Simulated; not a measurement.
Start from CdTe in the wurtzite structure (space group P6_3mc, No. 186; a = 4.5829 Å, c = 7.5160 Å; a cell from a computed database, its experimental status unchecked).

Now apply this change: a negative pressure, −1 GPa.

Levels (PAW): PBEsol (420 eV, no spin-orbit coupling); PBEsol+SOC (420 eV, noncollinear with spin-orbit coupling).

The geometry is relaxed with PBEsol.

| Property | Result |
|---|---|
| PBEsol band gap | 0.61 eV |
| PBEsol valence-band top at Γ | 0.00, 0.00, -0.07 eV |
| PBEsol gap character | direct at Γ |

**Question.** Predict the band gap, valence-band top at Γ and gap character from PBEsol+SOC.

**Answer.** The band gap shrinks by 0.27 eV (0.61 eV → 0.34 eV); the valence-band top at Γ (three highest Kramers pairs, from the VBM) becomes 0.00, -0.05, -0.79 eV (PBEsol: 0.00, 0.00, -0.07 eV); the gap character remains direct at Γ.

Single points use the geometry relaxed with PBEsol. The spin-orbit shifts are approximate. Spin-orbit coupling, missing from the scalar runs, can matter with Te. Load acts through the strain it causes; cell and atoms are relaxed under it. No phonon test of stability was made. The base started in Cmc2_1 and relaxed to P6_3mc at this level. This is not the structure that CdTe has at room temperature and ambient pressure.
